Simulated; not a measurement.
A run: HfO2 with a change (Hf → W); PBEsol (plane waves to 420 eV, PAW, spin-orbit coupling left out), earlier PAW set.

Input:

Input:
```yaml
crystal:
  lattice:
    - [2.5866619145, -2.7209494445, 0]
    - [2.5866619145, 2.7209494445, 0]
    - [0, 0, 4.6482921065]
  atoms:
    - { symbol: W, position: [0.1209170448, 0.8790829552, 0.2252129118] }
    - { symbol: W, position: [0.8790829552, 0.1209170448, 0.7252129118] }
    - { symbol: O, position: [0.1077595848, 0.3739805315, 0.0653935442] }
    - { symbol: O, position: [0.8922404152, 0.6260194685, 0.5653935442] }
    - { symbol: O, position: [0.6260194685, 0.8922404152, 0.0653935442] }
    - { symbol: O, position: [0.3739805315, 0.1077595848, 0.5653935442] }
basis: { ecutwfc: 420, ecutrho_ratio: 4, xc_grid: 2, fft_grid_basis: typed }
kpoints: { mp_grid: { grid: [7, 7, 6] } }
hamiltonian:
  xc: pbesol
  dispersion: none
  pseudopotentials: { paw: { folder: ./paw }, kind: paw }
scf: { occupations: { method: fermi_dirac, width: 0.05 }, convergence: { dr2_threshold: 0.0000000006 } }
output: { forces: true, stress: true }
checkpoint: { write: state.ck, write_every: 1000 }
```

Output (explanatory and most iteration lines left out):

```
Pseudopotential: W, paw, valence charge 14
Pseudopotential: O, paw, valence charge 6
Crystal: 6 atoms, lattice volume = 65.431 Å³
Basis set: ecut = 420 eV, 1267 PW (Γ), exchange–correlation on 54×54×64 points (8 copies of the dense FFT grid, shifted against one another)
Bands: 32, of which v1, the nominal top of the filled ones, is band 26 counted from 1 (25 counted from 0)
Symmetry: 4 space group operations
Space group: Cmc21 (ITA 36), of the structure as read, at distance tolerance 4.0e-5 Å
k-points: 64 of 294 (time reversal used)
Functional: x = pbesol(κ = 0.804, μ = 0.12345679012345678), c = pbesol(β = 0.046)
SCF iter   1: F=—  HF=-22760.285885 eV  |F-HF|=—  |Δ(HF+E_count)|=         —  Δρ=8.56e-2  dr2=4.30e0  ethr=3.10e-3  ⟨swp⟩=6.0  Hψ=8561  notcnv=0
SCF iter   2: F=—  HF=-22759.526998 eV  |F-HF|=—  |Δ(HF+E_count)|=   7.59e-1  Δρ=4.03e-2  dr2=9.46e-1  ethr=3.10e-3  ⟨swp⟩=2.2  Hψ=3566  notcnv=0  defer=40
SCF 1 converged in 9 iterations: F = -22759.330650 eV  dr2 = 3.44e-10
SCF converged after 9 iterations
Free energy (F): -22759.330650 eV
Internal energy: -22759.328926 eV  (E = F + TS)
E sigma→0 (E₀):  -22759.329788 eV
Entropy (-TS):   -0.001724 eV (-0.287 meV/atom)
Fermi energy:    14.651229 eV
--- Forces (eV/Å), atoms counted from 1 ---
  atom   1  W      0.00000000    -0.00008168    -0.00011194
  atom   2  W     -0.00000000     0.00008168    -0.00011194
  atom   3  O      0.00004519     0.00007231     0.00005758
  atom   4  O     -0.00004519    -0.00007231     0.00005758
  atom   5  O     -0.00004519     0.00007231     0.00005758
  atom   6  O      0.00004519    -0.00007231     0.00005758
--- Stress (GPa, compression-positive) ---
        0.000826      -0.000000       0.000000
       -0.000000       0.001679      -0.000000
        0.000000      -0.000000       0.002579
  P = ⅓ Tr σ = 0.0017 GPa (0.017 kbar)
```

With W present, leaving out spin-orbit coupling can change the band edges. Whether these cells are dynamically stable was not tested. The cell was made from HfO2 by this change: Hf → W; the result is a hypothetical phase, not in the database extracts checked. WO2 (to Cmc2_1) changed shape or symmetry markedly on relaxing and may have left the parent's structure type.
